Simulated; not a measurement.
Start from HfN in the rock salt structure (space group Fm-3m, No. 225; a = 4.548 Å). Axes: x, y, z lie along the cube axes.

All numbers come from DFT with PBE, PAW potentials and a 420 eV plane-wave cutoff, no spin-orbit coupling.

Before the change:

| Quantity | Result |
|---|---|
| Pressure | 0.0 GPa |
| Shortest interatomic distance | 227.4 pm |

One thing is altered: uniaxial strain ε_zz = −1.49 %, all other strain components held at zero; the atoms relax in the strained cell.

Question: How does this affect the energy relative to the base, pressure and shortest interatomic distance?

Answer: The energy grows by 4.8 meV/atom; the pressure (mean of the normal stresses, compression positive) goes from zero to 4.2 GPa; the shortest interatomic distance decreases by 3.4 pm, from 227.4 pm to 224.0 pm.

Without a gap, meshes like the base's 18×18×18 leave anisotropic stresses uncertain by several tenths of a GPa, and small strain energies with them. Whether these cells are dynamically stable was not tested. The final runs are not spin-polarised. An odd electron count without spin: HfN.
